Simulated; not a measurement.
Spinel CdAl2O4, treated with PBE-D3(BJ) (PAW).

Numerical settings: plane-wave cutoff 520 eV, 8×8×8 k mesh, Fermi–Dirac smearing 0.01 eV, scalar-relativistic PAW data made under PBE.

Properties against volume:

```csv
V (Å³/atom),P (GPa),direct gap at Γ (eV)
10.196,8.05,3.011
10.409,3.81,2.903
10.621,-0.01,2.797
10.834,-3.44,2.693
11.046,-6.53,2.590
```

A straight line through the gaps at Γ against ln V gives a volume deformation potential dE_g(Γ)/d ln V of -5.3 eV: the gap at Γ widens under compression.

Spin–orbit coupling is not included.
